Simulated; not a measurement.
# Response to strain in CsPbCl3

The reference is CsPbCl3 in the cubic perovskite structure (space group Pm-3m, No. 221; a = 5.736 Å). Axes: x, y, z lie along the cube axes.

Strains are applied to the cell and any free atomic positions relax.

The values are results of PBE (plane waves to 420 eV, PAW, no spin-orbit coupling), not measurements.

```
uniaxial strain ε_zz (%)  band gap (eV)
------------------------  -------------
-3                                 2.01
-2.4                               2.05
-1.8                               2.10
-1.2                               2.14
-0.6                                  ?
0                                  2.21
```

Question: Fit E_g = E₀ + Dε (ε in %) to the rows shown and predict the withheld row.

Answer: Least squares on the printed values gives E₀ = 2.22 eV, D = 67.3 meV per % of strain (largest residual 0.01 eV); this predicts 2.17 eV, and the run gives 2.17 eV, in agreement.

Spin-orbit coupling, missing from the scalar runs, can matter with Pb. No phonon test of stability was made. Many cubic perovskites are stable only at high temperature; tilts and polar distortions were not tested. This is not the structure that CsPbCl3 has at room temperature and ambient pressure.

The program is a first-principles code.
